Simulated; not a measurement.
# CrPdO2 (R-3m, No. 166, 4 atoms in the cell; start mp-1063607)

These are PBE (PAW) values and carry that method's errors.

Numerical settings: plane-wave cutoff 520 eV, spin-polarised start, scalar-relativistic PAW data made under PBE.

Cell (relaxed at this level):

```
CrPdO2
1.0
    1.48523     0.85750     6.03903
   -1.48523     0.85750     6.03903
    0.00000    -1.71499     6.03903
Cr Pd O
1 1 2
Direct
  0.50000   0.50000   0.50000
  0.00000   0.00000   0.00000
  0.88806   0.88806   0.88806
  0.11194   0.11194   0.11194
```

* **bulk modulus B0**: 168 GPa

Note: the magnetic order was assumed, not searched for or taken from measurement; the bulk modulus is −V dP/dV from two relaxed cells at ±2 % in volume; the relaxation could not lower the start's symmetry, so the cell can be a saddle point above a distorted one.

It cost very roughly 20 core-minutes of CPU time.

A start named mp-… is a Materials Project structure, which need not be a measured phase.
